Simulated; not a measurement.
Junctions of Si and AlP (110), zinc blende type, 7/7 superlattices on the lattice of Si with an added in-plane strain; offsets are AlP less Si, HSE06 edges on the PBE line-up. Strains without a usable line-up are left out.

Levels used, each named beside its values: PBE (plane waves to 420 eV, PAW); HSE06 (plane waves to 420 eV, PAW). Geometries and values that name no level are of the first. Spin–orbit coupling is left out; PBE gaps are too small against experiment. HSE06 ran on meshes of its own (5×4×5); its edges and gaps are taken over the mesh and over extra points off it, mostly where PBE has its edges.

| lattice | added strain (%) | valence offset (eV) |
|---|---|---|
| Si | -2 | -1.05 |
| Si | -1 | -1.04 |
| Si | 0 | -1.05 |
| Si | 1 | -1.11 |
| Si | 2 | -1.10 |
| Si | 3 | -1.08 |

**Question.** Does y = a + b x describe these rows, with x the second column and y the third?

**Answer.** No. The offset hardly moves from -2 to 0%, goes from -1.05 to -1.11 eV between 0 and 1%, then turns back to -1.08 eV at 3%. A straight line misses this turn. The whole effect is small, though: the values span only 0.07 eV.
